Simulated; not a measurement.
Consider Ag$_{3}$SI in the anti-perovskite structure (space group Pm-3m, No. 221; a = 4.869 Å).

One thing is altered: cell and atoms relaxed at a pressure of 3 GPa.

Levels (PAW): PBEsol (420 eV, spin-orbit coupling left out); PBEsol+SOC (420 eV, spin-orbit coupling included).

The geometry is relaxed with PBEsol.

| Item | Value |
|---|---|
| PBEsol band gap | 0.80 eV |
| PBEsol width of the top valence band | 1.89 eV |
| PBEsol pressure | 3.01 GPa |

With PBEsol+SOC at the same geometry, the band gap decreases by 0.19 eV, from 0.80 eV to 0.61 eV; the width of the top valence band decreases by 0.08 eV to 1.81 eV; the pressure hardly moves (3.01 GPa against 2.99 GPa).

Single points use the geometry relaxed with PBEsol. The spin-orbit shifts are approximate. Spin-orbit coupling, missing from the scalar runs, can matter with I. Load acts through the strain it causes; cell and atoms are relaxed under it. Whether these cells are dynamically stable was not tested.
